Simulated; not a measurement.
zinc blende GaN, (110) cell, strained to GaN +3.0% (GaN held in this type, which need not be the stable form; held in plane at the lattice of GaN strained by +3 %): strain +3.00 and +3.00 % in plane, -1.37 % along the normal after relaxing.

```xyz
4
Lattice="3.3128 0.0000 0.0000 0.0000 4.6850 0.0000 0.0000 0.0000 3.1722" Properties=species:S:1:pos:R:3 pbc="T T T"
Ga     0.0000     0.0109     0.0000
N      1.6564     1.1604     0.0000
Ga     1.6564     2.3534     1.5861
N      0.0000     3.5028     1.5861
```

Levels used, each named beside its values: PBE (plane waves to 420 eV, PAW); r2SCAN (plane waves to 500 eV, PAW); PBE with spin-orbit coupling (plane waves to 420 eV, PAW); HSE06 (plane waves to 420 eV, PAW); HSE06 with spin-orbit coupling (plane waves to 420 eV, PAW). Geometries and values that name no level are of the first. Values not marked SOC have no spin–orbit coupling; PBE gaps are too small against experiment. Its k-point mesh 9×7×10, Fermi–Dirac width 0.01 eV. HSE06 ran on meshes of its own (6×4×6, 5×4×5); its edges and gaps are taken over the mesh and over extra points off it, mostly where PBE has its edges.

All levels ran on one geometry.

| level | mesh | gap (eV) | valence edge over the mean potential (eV) | conduction edge (eV) |
|---|---|---|---|---|
| PBE | 9×7×10 | 1.05 | 3.84 | 4.90 |
| r2SCAN | 9×7×10 | 1.44 | 3.57 | 5.01 |
| HSE06 | 6×4×6 | 2.22 | 3.04 | 5.27 |
| PBE+SOC | 9×7×10 | 1.06 | 3.84 | 4.90 |
| HSE06+SOC | 5×4×5 | 2.23 | 3.04 | 5.27 |
